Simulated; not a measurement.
Start of a relaxation of fcc Al (0 0 1) on tetragonal BaTiO3 (0 0 1) (film strained to the substrate, faces as cut), prepared with a machine-learned potential:

```yaml
crystal:
  lattice:
    - [3.98572, 0.00000, -0.04156]
    - [0.00000, 3.98572, -0.03878]
    - [-1.30833, 1.36951, 30.56048]
  atoms:
    - { symbol: Ba, position: [0.97046, 0.91878, 0.11035] }
    - { symbol: Ti, position: [0.43795, 0.43553, 0.04225] }
    - { symbol: O, position: [0.46674, 0.41962, 0.10150] }
    - { symbol: O, position: [0.43491, 0.93730, 0.03442] }
    - { symbol: O, position: [0.93546, 0.43559, 0.03400] }
    - { symbol: Ba, position: [0.03387, 0.88262, 0.24969] }
    - { symbol: Ti, position: [0.50180, 0.40133, 0.18191] }
    - { symbol: O, position: [0.53154, 0.38345, 0.24134] }
    - { symbol: O, position: [0.50063, 0.89899, 0.17449] }
    - { symbol: O, position: [0.00206, 0.39952, 0.17447] }
    - { symbol: Ba, position: [0.09084, 0.84802, 0.38769] }
    - { symbol: Ti, position: [0.55890, 0.36701, 0.32106] }
    - { symbol: O, position: [0.59070, 0.34835, 0.38088] }
    - { symbol: O, position: [0.56800, 0.86249, 0.31410] }
    - { symbol: O, position: [0.06996, 0.36313, 0.31417] }
    - { symbol: Ba, position: [0.14623, 0.81649, 0.52595] }
    - { symbol: Ti, position: [0.61925, 0.33109, 0.45861] }
    - { symbol: O, position: [0.64388, 0.31657, 0.51823] }
    - { symbol: O, position: [0.61808, 0.83165, 0.45307] }
    - { symbol: O, position: [0.11826, 0.33123, 0.45307] }
    - { symbol: Al, position: [0.67897, 0.43793, 0.70032] }
    - { symbol: Al, position: [0.18010, 0.93443, 0.69959] }
    - { symbol: Al, position: [0.15276, 0.44610, 0.63438] }
    - { symbol: Al, position: [0.65458, 0.95332, 0.63330] }
    - { symbol: Al, position: [0.74040, 0.41782, 0.83520] }
    - { symbol: Al, position: [0.23997, 0.91962, 0.83406] }
    - { symbol: Al, position: [0.20138, 0.42677, 0.76716] }
    - { symbol: Al, position: [0.70319, 0.92713, 0.76757] }
    - { symbol: Al, position: [0.89933, 0.44037, 0.97129] }
    - { symbol: Al, position: [0.39008, 0.94966, 0.97158] }
    - { symbol: Al, position: [0.29485, 0.41765, 0.90103] }
    - { symbol: Al, position: [0.79747, 0.91283, 0.90359] }
```

Method: PBE (plane waves to 420 eV, PAW). Spin–orbit coupling is left out; the runs are not spin-polarised. Its k-point mesh 8×8×1, Fermi–Dirac width 0.05 eV.

Held fixed: cell quantities a, b, gamma; free forces relaxed under 0.04 eV/Å.

Q: What does it relax into, and how much energy is released?

A: The energy falls by 0.190 eV, and the end has space group P1.

```yaml
crystal:
  lattice:
    - [3.98536, -0.00045, -0.06752]
    - [-0.00082, 3.98469, -0.09838]
    - [-1.50702, 0.91284, 30.59841]
  atoms:
    - { symbol: Ba, position: [0.93789, 0.89568, 0.11220] }
    - { symbol: Ti, position: [0.40178, 0.39925, 0.04351] }
    - { symbol: O, position: [0.43310, 0.39564, 0.10282] }
    - { symbol: O, position: [0.39615, 0.89874, 0.03376] }
    - { symbol: O, position: [0.89713, 0.39928, 0.03374] }
    - { symbol: Ba, position: [0.00955, 0.89058, 0.24932] }
    - { symbol: Ti, position: [0.47413, 0.39407, 0.18211] }
    - { symbol: O, position: [0.50443, 0.39123, 0.24117] }
    - { symbol: O, position: [0.47030, 0.89357, 0.17445] }
    - { symbol: O, position: [0.97009, 0.39297, 0.17445] }
    - { symbol: Ba, position: [0.08148, 0.88581, 0.38620] }
    - { symbol: Ti, position: [0.55011, 0.38657, 0.31982] }
    - { symbol: O, position: [0.57666, 0.38636, 0.37901] }
    - { symbol: O, position: [0.54088, 0.88970, 0.31296] }
    - { symbol: O, position: [0.04092, 0.38904, 0.31296] }
    - { symbol: Ba, position: [0.15045, 0.88411, 0.52381] }
    - { symbol: Ti, position: [0.61905, 0.38423, 0.45747] }
    - { symbol: O, position: [0.64738, 0.38214, 0.51610] }
    - { symbol: O, position: [0.61351, 0.88401, 0.45145] }
    - { symbol: O, position: [0.11420, 0.38423, 0.45145] }
    - { symbol: Al, position: [0.72683, 0.41095, 0.70080] }
    - { symbol: Al, position: [0.22699, 0.91081, 0.70110] }
    - { symbol: Al, position: [0.19311, 0.41012, 0.63338] }
    - { symbol: Al, position: [0.69360, 0.91066, 0.63371] }
    - { symbol: Al, position: [0.79565, 0.40943, 0.83612] }
    - { symbol: Al, position: [0.29569, 0.90961, 0.83621] }
    - { symbol: Al, position: [0.26104, 0.41148, 0.76845] }
    - { symbol: Al, position: [0.76132, 0.91136, 0.76898] }
    - { symbol: Al, position: [0.86376, 0.40284, 0.97155] }
    - { symbol: Al, position: [0.36427, 0.90346, 0.97158] }
    - { symbol: Al, position: [0.32955, 0.40725, 0.90293] }
    - { symbol: Al, position: [0.83160, 0.90720, 0.90677] }
```
